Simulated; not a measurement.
How far PBE and PBEsol part for TiN, strain tensor (xx, yy, zz, yz, xz, xy) = (+0.31, −0.33, +0.40, −0.90, +0.17, −0.27) %

Base system: TiN in the rock salt structure (space group Fm-3m, No. 225; a = 4.247 Å; relaxed with 0.1 eV smearing). Axes: x, y, z lie along the cube axes.

(Cell as relaxed with PBE.)

Levels (PAW, earlier PAW set): PBE (420 eV, without spin-orbit coupling); PBEsol (420 eV, scalar-relativistic without spin-orbit coupling).

Each level relaxes its own structure.

```json
[
 {"base": "volume per atom", "PBE": "9.58 Å³", "PBEsol": "9.29 Å³"},
 {"base": "lattice parameter a", "PBE": "4.247 Å", "PBEsol": "4.204 Å"},
 {"base": "band gap", "PBE": "zero", "PBEsol": "zero"}
]
```

Now apply this change: the symmetric strain tensor [0.0031 -0.0027 0.00165; -0.0027 -0.0033 -0.00895; 0.00165 -0.00895 0.0040]; the atoms relax in the strained cell.

```csv
quantity,PBE,PBEsol
"stress (xx, yy, zz, yz, xz, xy; compression positive)","(-1.8, 1.1, -2.2, 3.0, -0.6, 0.9) GPa","(-2.1, 1.3, -2.4, 3.1, -0.6, 0.9) GPa"
shortest interatomic distance,2.117 Å,2.095 Å
energy relative to the base (free energy F),+2.3 meV/atom,+2.4 meV/atom
```

PBE's shortest interatomic distance lies 0.0214 Å above PBEsol's (1.0 %). Neither level is exact; PBEsol is the comparison here, not a measurement.

No phonon test of stability was made. All final runs are without spin polarisation. An odd electron count without spin: TiN.
